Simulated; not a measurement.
O vacancy + N on the O site + N on the O site in monoclinic HfO2 (the name describes the start): one set of geometries, relaxed with PBE, evaluated (PAW, plane waves to 420 eV, 500 eV under r2SCAN) with PBE, r2SCAN.

Set-up: 96-site cell; 2×2×2 shifted k-points; start: the O(1) site; O(2) 2.55 Å away; O(1) 2.58 Å away; charged states image-corrected; no spin–orbit coupling; not converged in cell size; relaxed from one start, so a lower configuration may exist; flagged in the runs: a doubtful potential alignment, a host whose relaxation on this sampling wasn't shown to rest, a strain field that reaches the edge of the cell.

```
quantity                                                                            PBE  r2SCAN
--------------------------------------------------------------------------------  -----  ------
host gap (eV)                                                                      4.04    4.54
ε(+1/0) above the VBM (eV)                                                         0.96    1.35
ε(0/−1) above the VBM (eV)                                                         3.31    3.61
largest moment on one atom at charge +1 (μB)                                       0.59    0.65
neutral formation energy against N2 molecule in a box, O2 molecule in a box (eV)  11.83   12.46
largest moment on one atom at charge −1 (μB)                                       0.05    0.06
```

PBE narrows the gap by 0.50 eV against r2SCAN, the highest level run, and puts the levels shown 0.34 eV lower above the valence-band maximum on average (from the rounded values).

The program is a code for electronic structure.
